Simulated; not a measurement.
Starting structure for H on the unreconstructed (0001) surface of Ti2AlC (top plane Al), one in a 2x2 cell, started at the site 'bridge Al-Al (span 3.1 Å)'.

```
CELL_PARAMETERS angstrom
      6.13200     0.00000     0.00000
     -3.06600     5.31047     0.00000
      0.00000     0.00000    33.00000
ATOMIC_POSITIONS crystal
  Al 0.16667 0.33333 0.29310
  Al 0.16667 0.83333 0.29310
  Al 0.66667 0.33333 0.29310
  Al 0.66667 0.83333 0.29310
  Ti 0.33333 0.16667 0.36087
  Ti 0.33333 0.66667 0.36087
  Ti 0.83333 0.16667 0.36087
  Ti 0.83333 0.66667 0.36087
  C  0.00000 0.00000 0.39608
  C  0.00000 0.50000 0.39608
  C  0.50000 0.00000 0.39608
  C  0.50000 0.50000 0.39608
  Ti 0.16667 0.33333 0.43058
  Ti 0.16667 0.83333 0.43058
  Ti 0.66667 0.33333 0.43058
  Ti 0.66667 0.83333 0.43058
  Al 0.33333 0.16667 0.50000
  Al 0.33333 0.66667 0.50000
  Al 0.83333 0.16667 0.50000
  Al 0.83333 0.66667 0.50000
  Ti 0.16667 0.33333 0.56942
  Ti 0.16667 0.83333 0.56942
  Ti 0.66667 0.33333 0.56942
  Ti 0.66667 0.83333 0.56942
  C  0.00000 0.00000 0.60392
  C  0.00000 0.50000 0.60392
  C  0.50000 0.00000 0.60392
  C  0.50000 0.50000 0.60392
  Ti 0.33333 0.16667 0.63913
  Ti 0.33333 0.66667 0.63913
  Ti 0.83333 0.16667 0.63913
  Ti 0.83333 0.66667 0.63913
  Al 0.16667 0.33333 0.70690
  Al 0.16667 0.83333 0.70690
  Al 0.66667 0.33333 0.70690
  Al 0.66667 0.83333 0.70690
  H  0.16667 0.08333 0.73054
```

Level of theory: PBE (plane waves to 420 eV, PAW).

Set-up: 37 atoms, 13.7 Å thick at the start under the adsorbate; mesh 5x5x1; 0.1 eV smearing; dipole correction on; 16 atoms held, the rest relaxed; start symmetry kept, larger cells not searched; no spin, no spin-orbit, no U, no dispersion correction.

Problem. Relax this start: what structure results, and what is the energy change?

Solution. the energy falls by 0.33 eV. Largest moves (Å, atoms counted from 1):

```tsv
atom	Δx	Δy	Δz
H37	-0.28	-0.16	0.41
Al36	-0.14	-0.08	0.00
Al33	0.01	-0.15	0.03
Al34	-0.12	0.08	0.03
Al35	0.09	0.05	-0.03
Ti30	-0.02	-0.01	0.01
Ti29	0.02	0.01	-0.01
Ti32	-0.01	0.02	0.00
Ti31	0.01	-0.01	0.00
```

Path of the relaxation:

| step | E − E_final (eV) | largest force component (eV/Å) |
|---|---|---|
| 1 | 0.326 | 1.073 |
| 2 | 0.110 | 0.515 |
| 3 | 0.021 | 0.139 |
| 4 | 0.007 | 0.136 |
| 5 | 0.001 | 0.039 |
| 6 | 0.000 | 0.011 |
